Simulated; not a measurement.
A self-consistent single point of Ru (P6_3/mmc, 2 atoms in the cell) with the unnamed code.

Method: PBE with spin-orbit coupling, PAW files (plane waves; the unnamed code).

```xyz
2
Lattice="1.3550 -2.3469 0.0000 1.3550 2.3469 0.0000 0.0000 0.0000 4.2800" Properties=species:S:1:pos:R:3 pbc="T T T"
Ru     1.3550     0.7823     1.0700
Ru     1.3550    -0.7823     3.2100
```

Reference input (self-consistent single point, DFT, PBE, plane waves, PAW files): kpoints.mp_grid.grid = 9 9 5; hamiltonian.xc = pbe; hamiltonian.pseudopotentials = {kind: paw} (an earlier, softer set of the program's PAW files); scf.occupations.method = fermi_dirac; scf.occupations.width = 0.136 eV. This run's input differs from it in these lines:

Unnamed-code input:
```diff
@@ -13,3 +13,6 @@
   xc: pbe
-  pseudopotentials: { paw: { folder: ./paw }, kind: paw }
+  pseudopotentials: { paw: { folder: ./paw }, kind: paw_fr }
+magnetization:
+  noncollinear: true
+  spin_orbit: true
 scf:
```

Output, abridged:

```
SCF iter   1: F=—  HF=-11761.938513 eV  |F-HF|=—  |Δ(HF+E_count)|=         —  Δρ=1.21e-1  dr2=3.87e0  dr2_m=0.00e0 (ungated)  ethr=3.10e-3  |M|=0.00e0 ∫|m|=0.00e0 μB  |m|>n=0.0e0 m-floor=0.0e0 τ_xc=0.0e0  β_m=0.30  ⟨swp⟩=7.6  Hψ=3471  notcnv=0
all-band conjugate gradients solve this SCF's bands
preconditioner: auto → none
   [... lines left out ...]
SCF iter   6: F=—  HF=-11760.682466 eV  |F-HF|=—  |Δ(HF+E_count)|=   6.74e-6  Δρ=1.46e-5  dr2=2.10e-8  dr2_m=0.00e0 (ungated)  ethr=3.13e-10  |M|=0.00e0 ∫|m|=0.00e0 μB  |m|>n=0.0e0 m-floor=0.0e0 τ_xc=0.0e0  β_m=0.82  ⟨swp⟩=7.8  Hψ=4351  notcnv=0
SCF iter   7: F=-11760.682466 eV  HF=-11760.682466 eV  |F-HF|=4.80e-9  |Δ(HF+E_count)|=   7.57e-9  Δρ=5.25e-6  dr2=5.55e-9  dr2_m=0.00e0 (ungated)  ethr=6.55e-11  |M|=0.00e0 ∫|m|=0.00e0 μB  |m|>n=0.0e0 m-floor=0.0e0 τ_xc=0.0e0  ⟨swp⟩=1.2  Hψ=2413  notcnv=0
SCF 1 converged in 7 iterations: F = -11760.682466 eV  dr2 = 5.55e-9
Magnetization: |M| = 0.0000 μB,  M = (+0.0000, +0.0000, +0.0000) μB
Absolute magnetization: 0.0000 μB (∫|m|)
  site 0: m = (+0.0000, +0.0000, +0.0000) μB, |m| = 0.0000 μB  (R = 1.09 Å)
  site 1: m = (+0.0000, +0.0000, +0.0000) μB, |m| = 0.0000 μB  (R = 1.09 Å)
Free energy (F): -11760.682466 eV
Internal energy: -11760.592837 eV  (E = F + TS)
E sigma→0 (E₀):  -11760.637651 eV
Entropy (-TS):   -0.089628 eV (-44.814 meV/atom)
Fermi energy:    23.319265 eV
--- Forces (eV/Å), atoms counted from 1 ---
  atom   1  Ru     0.00000000     0.00000000     0.00000000
  atom   2  Ru    -0.00000000    -0.00000000     0.00000000
--- Stress (GPa, compression-positive) ---
        3.920824      -0.000000       0.000000
        0.000000       3.920824       0.000000
        0.000000       0.000000       3.784840
  P = ⅓ Tr σ = 3.8755 GPa (38.755 kbar)
  The stress holds the Pulay correction. Without it, at fixed plane waves, as pw.x and ABINIT print it: P = 3.6023 GPa
```

The run converged in 7 iterations. Against the reference run the pressure goes from 3.75 to 3.88 GPa.

The starting cell has typed, rounded lattice constants, without a prior relaxation at this level. With a pressure of about 4 GPa the cell is away from its equilibrium volume at this level. The unnamed code's pressure includes its estimate of the finite-basis (Pulay) stress.
